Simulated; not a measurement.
Starting geometry of a relaxation of a model of amorphous Ir$_{17}$Ni$_{12}$Ta$_{19}$, as a machine-learned potential (CHGNet) left it. It is a model cell: composition and starting density were chosen by hand, and all elements were melted together.

```
Ir17Ni12Ta19
1.0
    9.02184     0.00000     0.00000
    0.00000     9.02184     0.00000
    0.00000     0.00000     9.02184
Ir Ni Ta
17 12 19
Direct
  0.09927   0.38469   0.48235
  0.84999   0.21049   0.37108
  0.16323   0.66049   0.16466
  0.63719   0.81867   0.95447
  0.73538   0.08484   0.87314
  0.03948   0.02156   0.52402
  0.94967   0.47834   0.24620
  0.99569   0.08708   0.98586
  0.56050   0.49021   0.30803
  0.27354   0.83278   0.63739
  0.97569   0.89827   0.22617
  0.26003   0.41042   0.73216
  0.76726   0.39187   0.79048
  0.25350   0.23217   0.00053
  0.99113   0.57937   0.71557
  0.37783   0.06677   0.23888
  0.64053   0.53735   0.01906
  0.46888   0.04184   0.97885
  0.55961   0.21967   0.37953
  0.23592   0.86183   0.35542
  0.61463   0.67333   0.51537
  0.78353   0.91790   0.43632
  0.51421   0.28434   0.11469
  0.20658   0.67667   0.86936
  0.36061   0.49939   0.99476
  0.24460   0.07863   0.76916
  0.03660   0.88413   0.77632
  0.50809   0.96750   0.72703
  0.52656   0.41341   0.58676
  0.75148   0.69992   0.25397
  0.68464   0.01096   0.17923
  0.80161   0.46818   0.51234
  0.09998   0.15959   0.25155
  0.78858   0.29672   0.08520
  0.49778   0.90923   0.45580
  0.22403   0.91230   0.01327
  0.05888   0.44225   0.97399
  0.44487   0.73156   0.16948
  0.47626   0.65009   0.77938
  0.02350   0.71994   0.46543
  0.69365   0.14222   0.60285
  0.32126   0.18610   0.53017
  0.28957   0.40082   0.24846
  0.78297   0.81162   0.69120
  0.91964   0.74075   0.98476
  0.32575   0.59055   0.49033
  0.00548   0.23346   0.72159
  0.50097   0.28580   0.83510
```

Method: PBE, scalar-relativistic without spin-orbit coupling (plane waves to 420 eV, PAW). Sampling: one k-point at (1/4, 1/4, 1/4); Fermi-Dirac width 0.1 eV; no spin polarisation. One k-point is coarse where levels lie close to the Fermi energy, as here: forces can move by some tenths of an eV/Å on a denser mesh. The cell may change its volume and shape.

Neighbours within Ir-Ir 3.26 Å, Ir-Ni 3.22 Å, Ir-Ta 3.44 Å, Ni-Ni 2.86 Å, Ni-Ta 3.24 Å, Ta-Ta 3.80 Å count as bonded.

What does the relaxation do?

The energy falls by 51 meV/atom in 20 steps, and the largest force component goes from 1.02 to 0.021 eV/Å. The calculation finished and met its thresholds. The cell doesn't stay cubic: its vectors become (9.38, 0.37, 0.03), (0.37, 8.46, -0.07) and (0.03, -0.07, 9.36) Å. A bulk glass has no preferred axis, so this distortion belongs to the small model cell. The volume changes by +1.0 %, to 741.4 Å³ (the energy change holds a step of up to some meV/atom where a fresh plane-wave basis is taken at the new cell). Stress components of up to 0.0 GPa stay. Mean coordination at one set of cut-offs (metal atoms count anions alone where O, N, F or Cl are present): Ir 11.35 to 11.47, Ni 10.58 to 10.25, Ta 14.00 to 14.00.

Which 12 atoms move most, and how (Å, apart from the cell's own change and a common shift)?


```csv
atom,dx,dy,dz
Ir2,-0.39,-0.07,-0.51
Ir6,-0.32,0.45,-0.22
Ni27,-0.27,0.25,-0.37
Ta45,0.13,0.47,-0.12
Ni24,-0.15,0.28,-0.37
Ir17,-0.42,-0.19,0.13
Ni25,-0.23,0.34,-0.05
Ni19,-0.13,-0.33,0.20
Ta34,0.21,0.13,-0.33
Ni23,0.22,-0.28,0.10
Ta38,-0.07,-0.05,0.36
Ir10,-0.14,0.28,-0.18
```
